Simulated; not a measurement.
## CsPbCl3, response to strain

Base system: CsPbCl$_{3}$ in the cubic perovskite structure (space group Pm-3m, No. 221; a = 5.619 Å).

Strains are applied to the cell and any free atomic positions relax.

Calculations: unnamed code, PBEsol, PAW, cutoff 420 eV, no spin-orbit coupling.

Notes on the quantities. electron mass: degenerate bands, along [100]; energy relative to the base: free energy F.

| case | band gap | electron mass | energy relative to the base |
|---|---|---|---|
| base | 1.83 eV | 0.10, 0.83, 0.83 mₑ (at R) | 0 meV/atom |
| isotropic strain −3.00 % | [?] | [?] | [?] |
| isotropic strain −2.40 % | 1.48 eV | 0.090, 0.74, 0.74 mₑ (at R) | +16 meV/atom |
| isotropic strain −1.80 % | 1.57 eV | 0.094, 0.76, 0.76 mₑ (at R) | +8.6 meV/atom |
| isotropic strain −1.20 % | 1.66 eV | 0.097, 0.78, 0.78 mₑ (at R) | +3.8 meV/atom |
| isotropic strain −0.60 % | 1.75 eV | 0.10, 0.81, 0.81 mₑ (at R) | +0.9 meV/atom |

Complete the table.


- isotropic strain −3.00 %, band gap: 1.37 eV
- isotropic strain −3.00 %, electron mass: 0.086, 0.73, 0.73 mₑ (at R)
- isotropic strain −3.00 %, energy relative to the base: +25 meV/atom

With Pb present, leaving out spin-orbit coupling can change the band edges. Masses are band curvatures over ±0.01 Å⁻¹ around the edge. Whether these cells are dynamically stable was not tested. Many cubic perovskites are stable only at high temperature; tilts and polar distortions were not tested. This is not the structure that CsPbCl3 has at room temperature and ambient pressure.
